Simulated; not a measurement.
wurtzite GaP, (0001) cell, strained to GaAs +2.0% (GaP held in this type, which need not be the stable form; held in plane at the lattice of GaAs strained by +2 %): strain +6.41 and +6.41 % in plane, -1.85 % along the normal after relaxing.

```
CELL_PARAMETERS angstrom
      4.13057     0.00000     0.00000
     -2.06529     3.57718     0.00000
      0.00000     0.00000     6.27756
ATOMIC_POSITIONS crystal
  Ga 0.33333 0.66667 0.99656
  P  0.33333 0.66667 0.37944
  Ga 0.66667 0.33333 0.49656
  P  0.66667 0.33333 0.87944
```

Levels used, each named beside its values: PBE (plane waves to 420 eV, PAW); HSE06 (plane waves to 420 eV, PAW); HSE06 with spin-orbit coupling (plane waves to 420 eV, PAW). Geometries and values that name no level are of the first. Values not marked SOC have no spin–orbit coupling; PBE gaps are too small against experiment. Its k-point mesh 6×6×3, Fermi–Dirac width 0.01 eV. HSE06 ran on meshes of its own (6×6×3); its edges and gaps are taken over the mesh and over extra points off it, mostly where PBE has its edges.

All levels ran on one geometry.

```csv
level,mesh,gap (eV),valence edge over the mean potential (eV),conduction edge (eV)
HSE06,6×6×3,0.86,2.20,3.07
HSE06+SOC,6×6×3,0.85,2.22,3.07
```
